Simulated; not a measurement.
A 64-atom cell of C on the N site + Si on the Al site in zinc-blende AlN, charge 0, off equilibrium (a step of a relaxation). Calculation: PBE, PAW (plane waves to 420 eV). 2×2×2 shifted k-points, no spin polarisation. The relaxation began from host sites, with small random moves.

```
64
Lattice="8.806 0.000 0.000 0.000 0.000 -8.806 0.000 8.806 0.000" Properties=species:S:1:pos:R:3 pbc="T T T"
Al     0.030    -0.032    -0.040
Si     0.031     2.217    -2.251
Al     2.206     2.167    -0.049
Al     2.217    -0.006    -2.144
C      1.043     3.292    -1.113
N      1.140     1.057    -3.315
N      3.286     1.090    -1.044
N      3.295     3.362    -3.307
Al    -0.010     4.344    -0.003
Al    -0.011     6.625    -2.146
Al     2.200     6.602    -0.009
Al     2.169     4.396    -2.251
N      1.137     7.660    -1.087
N      1.097     5.468    -3.350
N      3.262     5.509    -1.057
N      3.297     7.699    -3.306
Al     0.008    -0.029    -4.351
Al    -0.024     2.254    -6.621
Al     2.256     2.192    -4.381
Al     2.205     0.008    -6.608
N      1.142     3.318    -5.463
N      1.087     1.137    -7.751
N      3.307     1.095    -5.499
N      3.362     3.297    -7.708
Al    -0.024     4.457    -4.411
Al     0.006     6.610    -6.600
Al     2.207     6.598    -4.405
Al     2.196     4.405    -6.598
N      1.102     7.704    -5.495
N      1.096     5.552    -7.742
N      3.302     5.498    -5.497
N      3.307     7.707    -7.713
Al     4.399    -0.001     0.008
Al     4.417     2.248    -2.236
Al     6.608     2.146     0.022
Al     6.589     0.014    -2.258
N      5.530     3.356    -1.092
N      5.500     1.101    -3.311
N      7.713     1.042    -1.090
N      7.674     3.337    -3.265
Al     4.397     4.397     0.004
Al     4.405     6.609    -2.209
Al     6.607     6.606    -0.009
Al     6.546     4.391    -2.199
N      5.495     7.706    -1.098
N      5.499     5.499    -3.308
N      7.705     5.479    -1.156
N      7.706     7.699    -3.296
Al     4.408     0.005    -4.409
Al     4.396     2.207    -6.607
Al     6.648     2.171    -4.375
Al     6.600     0.005    -6.599
N      5.503     3.293    -5.506
N      5.502     1.097    -7.713
N      7.698     1.097    -5.508
N      7.708     3.259    -7.664
Al     4.405     4.395    -4.401
Al     4.405     6.606    -6.596
Al     6.607     6.596    -4.405
Al     6.599     4.398    -6.609
N      5.498     7.705    -5.511
N      5.513     5.503    -7.708
N      7.697     5.504    -5.505
N      7.704     7.697    -7.709
```

Task: Which atoms (counted from 1) feel the largest forces, and how much energy is released by the end of this relaxation?

Result: 
| atom | Fx | Fy | Fz | size (eV/Å) |
|---|---|---|---|---|
| C5 | 0.01 | -1.86 | -2.08 | 2.79 |
| N39 | 0.40 | 1.25 | -2.09 | 2.47 |
| N40 | 1.29 | -2.10 | -0.21 | 2.47 |
| N6 | -1.46 | 1.37 | 1.14 | 2.30 |
| N7 | 1.19 | -0.19 | -1.58 | 1.99 |
| Al18 | 1.29 | -1.22 | 0.76 | 1.93 |
Relaxation lowers the energy by 1.70 eV.
